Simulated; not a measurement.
## Sn under load (space group I4_1/amd): band-structure transport figures

```
CELL_PARAMETERS angstrom
      0.00000     4.16705     1.52334
      4.16705     0.00000     1.52334
      4.16705     4.16705     0.00000
ATOMIC_POSITIONS crystal
  Sn 0.00000 0.00000 0.00000
  Sn 0.25000 0.25000 0.25000
```

Computed with PBE with spin-orbit coupling, rigid bands (plane waves, PAW). Condition of this run: uniaxial stress along [001] of 4 GPa (compression positive) (the target of the relaxation). Geometry: cell and atoms relaxed with PBEsol, then loaded as said.

```json
{
 "density of states at the Fermi level": "0.929 states/(eV·cell), both spins",
 "bare Sommerfeld coefficient": "1.09 mJ/(mol of atoms·K²)",
 "drude_plasma_energy": "9.5 (x), 9.5 (y), 8.7 (z) eV",
 "root-mean-square Fermi velocity": "1.4e6 m/s",
 "resistivity times τ": "5.4 (x), 5.4 (y), 6.5 (z) ×10⁻²² Ω·m·s"
}
```

A metal at this level (no band gap); rigid bands, thermally averaged at 300 K, both spins. τ is one relaxation time for all states.
